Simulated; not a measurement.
# GaN under a change: 1 layer

The parent structure is GaN in the zinc blende structure (space group F-43m, No. 216; a = 4.549 Å). Axes: x, y, z lie along the cube axes.

Now apply this change: a free-standing slab of 1 layer (2 atoms, 2 a layer) is cut normal to [110], with 15 Å of vacuum and the in-plane cell held at bulk.

Level of theory: PBE (PAW, scalar-relativistic without spin-orbit coupling), earlier PAW set. Γ-centred 10×7×1 mesh, Fermi–Dirac width 0.05 eV, for the changed cell.

| quantity | base | changed | shift |
|---|---|---|---|
| layer's space group (with vacuum) | – | Pmm2 (No. 25) | – |
| shortest interatomic distance | 1.970 Å | 1.723 Å | -0.2464 Å |
| band gap | 1.54 eV | 1.55 eV | +0.01 eV |
| gap character | – | indirect, U → Γ | – |
| smallest direct gap | 1.54 eV | 1.95 eV | +0.41 eV |

No phonon test of stability was made. This is not the structure that GaN has at room temperature and ambient pressure. Labels are those of the standard path for the cell's own space group.
